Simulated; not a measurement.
Consider Zn vacancy in hcp Zn, neutral cell. The step: a nearby Zn atom hops onto the vacant site; the atom moves 2.56 Å along (0.00, -0.97, 0.00) of the unit cell; the moving atom starts with neighbours Zn at 2.58, Zn at 2.62, Zn at 2.65, Zn at 2.67, Zn at 2.71, 2 Zn at 2.79, 2 Zn at 2.90, 2 Zn at 3.00 Å and ends with Zn at 2.58, Zn at 2.62, Zn at 2.65, Zn at 2.67, Zn at 2.71, 2 Zn at 2.79, 2 Zn at 2.90, 2 Zn at 3.00 Å. A PBE band (plane-wave PAW, a 2×2×2 k-point mesh shifted by half a step along c, 36 host sites, 28 SCF runs with any check of the saddle's order, static, no finite-size correction) gives a forward barrier of 0.27 eV. The saddle point's order was not checked, and it lies on a symmetry element of the cell, where a band can be held. Forms of the defect that were not tried may lie lower.

Single points at the band's start and saddle point can refine it. Rough cost of one point, in units of the band's mean SCF on the same machine:

| Level | Cost of one point |
|---|---|
| PBE, a 4×4×3 k-point mesh shifted by half a step along c | about 7 |
| r2SCAN at 500 eV, a 2×2×2 k-point mesh shifted by half a step along c | about 2 |

Task: Which of these move the barrier by more than 0.1 eV, and how far does each move it?

Result: PBE, a 4×4×3 k-point mesh shifted by half a step along c: +0.12 eV; r2SCAN at 500 eV, a 2×2×2 k-point mesh shifted by half a step along c: +0.01 eV. Each functional is compared with PBE at the same k-points.

The program is an electronic-structure code.
